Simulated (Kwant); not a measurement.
Computed with Kwant: Hückel tight-binding model, one pz orbital an atom, one spin, coherent transport at 0 K. Conductance is in e²/h.

Model system: π system c1ccncc1 between two chain leads. The π system is taken as planar. Atoms are numbered from 0 in the order of the SMILES. Site energies (eV, carbon 0): [0.0, 0.0, 0.0, -1.2, 0.0, 0.0]. Bonds (i, j, β in eV): (0,1,-2.4) (1,2,-2.4) (2,3,-2.4) (3,4,-2.4) (4,5,-2.4) (5,0,-2.4). Leads: chains of hopping −3.6 eV, joined by −0.48 eV to atoms 0 and 1.

Site energies and bond integrals are typed Hückel values.

Sweep values stay those of the base run.

One input was changed, with this effect: transmission at E = 0 0.00071 → < 1e-12.

Problem. Which change was it?
A. contacts moved from atoms [0, 1] to [1, 5]
B. contacts moved from atoms [0, 1] to [1, 2]
C. contacts moved from atoms [0, 1] to [0, 2]
D. contacts moved from atoms [0, 1] to [2, 4]
E. contacts moved from atoms [0, 1] to [1, 4]

Solution. A, contacts moved from atoms [0, 1] to [1, 5]
